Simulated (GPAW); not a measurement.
## Several settings converged on the (110) slab of CdSe (cut from a parent of space group no. 216; 8 atoms in the cell)

```yaml
crystal:
  lattice:
    - [6.08025, 0.00000, 0.00000]
    - [0.00000, 4.29939, 0.00000]
    - [0.00000, 0.00000, 20.44909]
  atoms:
    - { symbol: Cd, position: [0.00000, 0.25000, 0.44744] }
    - { symbol: Cd, position: [0.50000, 0.75000, 0.34231] }
    - { symbol: Cd, position: [0.00000, 0.25000, 0.65769] }
    - { symbol: Cd, position: [0.50000, 0.75000, 0.55256] }
    - { symbol: Se, position: [0.25000, 0.25000, 0.34231] }
    - { symbol: Se, position: [0.75000, 0.75000, 0.44744] }
    - { symbol: Se, position: [0.25000, 0.25000, 0.55256] }
    - { symbol: Se, position: [0.75000, 0.75000, 0.65769] }
```

Base method: LDA (Perdew-Wang 92), GPAW PAW datasets LDA (gpaw-data 1.0.1) (plane waves; GPAW).

Base settings: mode = pw; ecut = 600 eV; xc = LDA; kpts = 2 3 1; mesh shift (steps) = 0 0 0; occupations.name = fermi-dirac; occupations.width = 0.01 eV; nbands = -16; symmetry.symmorphic = false; symmetry.tolerance = 0.0005.

The count of work is k-points × plane waves × bands × iterations; it is no time. Core times come from one kind of shared machine, to one figure; runs under 30 s give none.

**The vacuum**

Moved along: nbands, convergence.bands.

The mesh stays at the base's, so the ladder's end is converged at best in this setting alone.

Only quantities that move along the ladder and can be compared are tabulated; the gap is left out on so coarse a mesh.

```tsv
vacuum between outermost atoms (Å)	free energy less the last step's (meV/atom)	largest difference of a force vector from the last step's (eV/Å)	count of work / last	core time / last (rough)
3.0	-88.14	1.096	0.27	0.3
4.0	-14.15	0.265	0.27	0.3
5.0	-1.25	0.047	0.28	0.2
7.0	0.03	0.007	0.39	0.2
10.0	0.03	0.008	0.45	0.4
14.0	0.03	0.009	0.56	0.4
20.0	0.01	0.000	0.73	0.6
30.0	0.00	0.000	1.0	1
```

Smallest vacuum between outermost atoms (Å) that holds the forces within 0.01 eV/Å of the last step, with all finer ones: 7.0, at 0.39 of the last step's count of work and about 0.2 of the last step's time; the step before is off by 0.047 eV/Å.

Smallest vacuum between outermost atoms (Å) that holds the free energy within 0.5 meV/atom of the last step, with all finer ones: 7.0, at 0.39 of the last step's count of work and about 0.2 of the last step's time; the step before is off by 1.3 meV/atom.

**The k-point mesh**

Moved along: nbands, convergence.bands.

Only quantities that move along the ladder and can be compared are tabulated.

```csv
kpts,free energy less the last step's (meV/atom),largest difference of a force vector from the last step's (eV/Å),count of work / last,core time / last (rough)
1 2 1,102.16,0.267,0.060,0.09
2 2 1,100.55,0.173,0.11,0.3
2 3 1,21.12,0.042,0.13,0.2
3 4 1,5.50,0.011,0.17,0.2
4 6 1,0.62,0.003,0.34,0.4
6 8 1,0.09,0.001,0.57,0.6
7 9 1,0.04,0.001,0.57,0.7
9 12 1,0.00,0.000,1.0,1
```

Coarsest kpts that holds the free energy within 5 meV/atom of the last step, with all finer ones: 4 6 1, at 0.34 of the last step's count of work and about 0.4 of the last step's time; the step before is off by 5.5 meV/atom.

Coarsest kpts that holds the forces within 0.005 eV/Å of the last step, with all finer ones: 4 6 1, at 0.34 of the last step's count of work and about 0.4 of the last step's time; the step before is off by 0.011 eV/Å.

**The plane-wave cutoff**

Moved along: nbands, convergence.bands.

The mesh stays at the base's, so the ladder's end is converged at best in this setting alone.

Only quantities that move along the ladder and can be compared are tabulated; the gap is left out on so coarse a mesh.

```tsv
ecut	free energy less the last step's (meV/atom)	largest difference of a force vector from the last step's (eV/Å)	count of work / last	core time / last (rough)
300 eV	242.47	0.012	0.12	0.2
360 eV	121.94	0.011	0.15	0.2
420 eV	41.11	0.012	0.20	0.2
510 eV	4.69	0.016	0.26	0.2
600 eV	0.86	0.007	0.36	0.4
720 eV	0.65	0.001	0.46	0.6
900 eV	0.15	0.001	0.65	0.9
1200 eV	0.00	0.000	1.0	1
```

Coarsest ecut that holds the forces within 0.005 eV/Å of the last step, with all finer ones: 720 eV; the step before is off by 0.007 eV/Å.

Coarsest ecut that holds the free energy within 0.5 meV/atom of the last step, with all finer ones: 900 eV; the step before is off by 0.65 meV/atom.

On the base run: the starting cell has typed, rounded lattice constants, without a prior relaxation at this level. The slab is cut from that crystal, and its faces are unrelaxed. Its lattice was rescaled by up to half a per cent. Spin polarisation is off, though cut faces can carry moments. In the base run, forces exceed 1 eV/Å.

Left out of this page: 1 run of the series outside the window shown, repeating another row's setting, or not comparable.
